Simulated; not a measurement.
zinc blende GaAs, (001) cell, strained to InAs -1.0% (held in plane at the lattice of InAs strained by -1 %): strain +6.67 and +6.67 % in plane, -5.91 % along the normal after relaxing.

```yaml
crystal:
  lattice:
    - [4.33397, 0.00000, 0.00000]
    - [0.00000, 4.33397, 0.00000]
    - [0.00000, 0.00000, 5.40621]
  atoms:
    - { symbol: Ga, position: [0.00000, 0.00000, 0.00000] }
    - { symbol: As, position: [0.50000, 0.00000, 0.25000] }
    - { symbol: Ga, position: [0.50000, 0.50000, 0.50000] }
    - { symbol: As, position: [0.00000, 0.50000, 0.75000] }
```

Methods: PBE (plane waves to 420 eV, PAW); r2SCAN (plane waves to 500 eV, PAW); PBE with spin-orbit coupling (plane waves to 420 eV, PAW); HSE06 (plane waves to 420 eV, PAW); HSE06 with spin-orbit coupling (plane waves to 420 eV, PAW). Geometries and values that name no level are of the first. Values not marked SOC have no spin–orbit coupling; PBE gaps are too small against experiment. Its k-point mesh 7×7×6, Fermi–Dirac width 0.01 eV. HSE06 ran on meshes of its own (5×5×4, 4×4×3); its edges and gaps are taken over the mesh and over extra points off it, mostly where PBE has its edges.

All levels ran on one geometry.

```csv
level,mesh,gap (eV),valence edge over the mean potential (eV),conduction edge (eV)
PBE,7×7×6,under 0.05,–,–
r2SCAN,7×7×6,under 0.05,–,–
HSE06,5×5×4,0.06,–,–
PBE+SOC,7×7×6,under 0.05,–,–
HSE06+SOC,4×4×3,0.06,–,–
```
